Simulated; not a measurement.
**PbTe, carrier doping**

Start from PbTe in the rock salt structure (space group Fm-3m, No. 225; a = 6.5690 Å).

Carriers are added at fixed cell with a uniform background; the Fermi–Dirac width is that of 300 K.

Computed with an electronic-structure code, PBE, PAW, cutoff 420 eV, spin-orbit coupling left out.

Candidates:
(a) electrons 1.5×10^21 cm⁻³
(b) electrons 3.0×10^21 cm⁻³
(c) electrons 7.0×10^21 cm⁻³

Notes on the quantities. Fermi level from band edge: Fermi level relative to the doped band's edge (positive inside the band; to 0.05 eV).

**Question.** More electrons fill the conduction band higher. Estimate the Fermi level from band edge for each candidate, highest first.

**Answer.** (c) electrons 7.0×10^21 cm⁻³ (+0.80 eV), (b) electrons 3.0×10^21 cm⁻³ (+0.60 eV), (a) electrons 1.5×10^21 cm⁻³ (+0.45 eV)

Charged cell with a jellium background: band edges are those of the host's band count, energies are not comparable with the neutral cell, and many-body gap narrowing is missing. Stability against distortions was not tested.
